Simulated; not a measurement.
## WSe2: response to strain

Start from WSe₂ in the 2H-MoS2 type structure (space group P6_3/mmc, No. 194; a = 3.2999 Å, c = 13.1513 Å; layered, stacked along the Cartesian z axis). Axes: x lies along a and z along c of the hexagonal cell.

Strains are applied to the cell and any free atomic positions relax; under biaxial strain the out-of-plane vector relaxes too; under stress the whole cell relaxes.

Computed with plane-wave PAW DFT at the r2SCAN+rVV10 level (unnamed code 500 eV), without spin-orbit coupling.

Notes on the quantities. pressure: mean of the normal stresses, compression positive. gap character: the in-plane cell vectors meet at an acute angle in the biaxial runs and at an obtuse one in the others, so k = (0.182, 0.364, 0) in the former and k = (0.182, 0.182, 0) in the latter are the same point, on the line from Γ to K; the conduction-band minimum does not move between them.

```tsv
case	band gap	gap character	smallest direct gap	pressure	hole mass
base	1.12 eV	indirect, Γ → k = (0.182, 0.182, 0) in the run's primitive reciprocal basis	1.61 eV	-0.01 GPa	0.96 mₑ along c, 0.77 mₑ across (at Γ)
biaxial strain −4.25 %, plane normal [001], relaxed out of plane	1.09 eV	indirect, K → k = (0.182, 0.364, 0) in the run's primitive reciprocal basis	1.85 eV	8.00 GPa	1.1 mₑ out of plane, 0.50 mₑ in plane (at K)
biaxial strain −1.83 %, plane normal [001], relaxed out of plane	1.19 eV	indirect, Γ → k = (0.182, 0.364, 0) in the run's primitive reciprocal basis	1.87 eV	3.13 GPa	0.82 mₑ out of plane, 1.0 mₑ in plane (at Γ)
biaxial strain −1.55 %, plane normal [001], relaxed out of plane	1.18 eV	indirect, Γ → k = (0.182, 0.364, 0) in the run's primitive reciprocal basis	1.83 eV	2.63 GPa	0.84 mₑ out of plane, 0.96 mₑ in plane (at Γ)
biaxial strain −0.64 %, plane normal [001], relaxed out of plane	1.14 eV	indirect, Γ → k = (0.182, 0.364, 0) in the run's primitive reciprocal basis	1.70 eV	1.04 GPa	0.91 mₑ out of plane, 0.84 mₑ in plane (at Γ)
isotropic strain +1.22 %	1.16 eV	indirect, Γ → k = (0.182, 0.182, 0) in the run's primitive reciprocal basis	1.48 eV	-2.18 GPa	1.0 mₑ along c, 0.75 mₑ across (at Γ)
isotropic strain +1.90 %	1.07 eV	indirect, Γ → K	1.41 eV	-3.25 GPa	1.0 mₑ along c, 0.74 mₑ across (at Γ)
uniaxial strain ε_zz = −1.06 %	1.07 eV	indirect, Γ → k = (0.182, 0.182, 0) in the run's primitive reciprocal basis	1.60 eV	0.25 GPa	1.0 mₑ along z, 0.71 mₑ across (at Γ)
uniaxial stress, 0.5 GPa tension along z	1.18 eV	indirect, Γ → k = (0.182, 0.182, 0) in the run's primitive reciprocal basis	1.63 eV	–	0.91 mₑ along z, 0.84 mₑ across (at Γ)
```

Spin-orbit coupling, missing from the scalar runs, can matter with W. Effective masses come from finite differences of ±0.01 Å⁻¹. Beyond what the load breaks, stability against distortions was not tested.
